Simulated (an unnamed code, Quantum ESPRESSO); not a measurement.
A Quantum ESPRESSO input for a self-consistent single point of CaAu2 (P1, 6 atoms in the cell) (DFT, PBEsol, plane waves, GBRV 1.5 ultrasoft (PBESOL) pseudopotentials):

```fortran
&control
 calculation = 'scf'
 prefix = 'scf'
 outdir = './tmp/'
 pseudo_dir = './'
 tprnfor = .true.
 tstress = .true.
/
&system
 ibrav = 0
 nat = 6
 ntyp = 2
 ecutwfc = 40
 ecutrho = 320
 occupations = 'smearing'
 smearing = 'gaussian'
 degauss = 0.0073499
/
&electrons
 conv_thr = 1.0e-11
 mixing_beta = 0.4
/
ATOMIC_SPECIES
Ca    40.0780  ca_pbesol_v1.uspp.F.UPF
Au   196.9666  au_pbesol_v1.uspp.F.UPF
ATOMIC_POSITIONS angstrom
Ca    0.01417551    1.71297691    3.70639203
Ca    2.21105755    1.71172824    0.36325524
Au    2.23771527   -0.29001938    2.82924699
Au    0.00494012    3.79933066    1.34033420
Au   -0.03020667    0.29884030    6.83403061
Au    2.32652022    3.23086128   -2.81092706
K_POINTS automatic
5 5 5  0 0 0
CELL_PARAMETERS bohr
  -4.26082974     6.59118709     7.72414971
   4.26082974    -6.59118709     7.72414971
   4.26082974     6.59118709    -7.72414971
```

Question: Write the same calculation as an input for the unnamed code.

Answer: One input that does it (others would too):

Unnamed-code input:
```yaml
crystal:
  lattice:
    - [-2.254734, 3.487906, 4.087444]
    - [2.254734, -3.487906, 4.087444]
    - [2.254734, 3.487906, -4.087444]
  atoms:
    - { symbol: Ca, position_ang: [0.014176, 1.712977, 3.706392] }
    - { symbol: Ca, position_ang: [2.211058, 1.711728, 0.363255] }
    - { symbol: Au, position_ang: [2.237715, -0.290019, 2.829247] }
    - { symbol: Au, position_ang: [0.004940, 3.799331, 1.340334] }
    - { symbol: Au, position_ang: [-0.030207, 0.298840, 6.834031] }
    - { symbol: Au, position_ang: [2.326520, 3.230861, -2.810927] }
kpoints:
  mp_grid: { grid: [5, 5, 5] }
hamiltonian:
  xc: pbesol
  pseudopotentials: { paw: { folder: ./paw }, kind: paw }
scf:
  occupations: { method: gaussian, width: 0.1 eV }
output:
  forces: true
  eigenvalues: true
  stress: true
```

Basis, cutoffs, solver keys and any potentials are the target program's own. This input uses DFT, PBEsol, plane waves, PAW files made with PBE.

The starting cell comes from a database of computed structures (which also holds hypothetical and non-ambient phases and stackings), without a prior relaxation at this level. Its lattice was rescaled by a random factor within 2.5 % of one. For this run, on top of that: atoms moved at random.
